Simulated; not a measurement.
A computed series for MoSi2: response to strain

The parent structure is MoSi2 (space group I4/mmm, No. 139; a = 3.2169 Å, c = 7.8748 Å; relaxed with 0.1 eV smearing). Axes: x, y, z lie along a, b, c of the conventional cell.

Strains are applied to the cell and any free atomic positions relax; under biaxial strain the out-of-plane vector relaxes too; under stress the whole cell relaxes.

Method: PBE, scalar-relativistic without spin-orbit coupling, earlier PAW set.

Notes on the quantities. pressure: mean of the normal stresses, compression positive; energy relative to the base: free energy F.

```csv
case,volume per atom,pressure,energy relative to the base
base,13.58 Å³,0.0 GPa,0 meV/atom
"biaxial strain −3.60 %, plane normal [001], relaxed out of plane",12.82 Å³,[?],+56 meV/atom
"biaxial strain −3.17 %, plane normal [001], relaxed out of plane",12.91 Å³,11.2 GPa,+43 meV/atom
"biaxial strain +2.86 %, plane normal [001], relaxed out of plane",14.24 Å³,[?],+30 meV/atom
isotropic strain +1.01 %,14.00 Å³,-5.8 GPa,+7.7 meV/atom
isotropic strain +5.23 %,15.83 Å³,[?],+178 meV/atom
uniaxial strain ε_yy = −1.34 %,13.40 Å³,2.7 GPa,+3.0 meV/atom
uniaxial strain ε_yy = +1.23 %,13.75 Å³,-2.3 GPa,+2.4 meV/atom
"uniaxial stress, 8 GPa compression along x",13.40 Å³,–,+7.4 meV/atom
"uniaxial stress, 0.5 GPa compression along x",13.57 Å³,–,0.0 meV/atom
```

Q: What belongs in the blanks?

A: 
- biaxial strain −3.60 %, plane normal [001], relaxed out of plane, pressure: 12.9 GPa
- biaxial strain +2.86 %, plane normal [001], relaxed out of plane, pressure: -7.9 GPa
- isotropic strain +5.23 %, pressure: -22.0 GPa

Stability under load was not tested beyond the relaxation. The final runs are not spin-polarised.
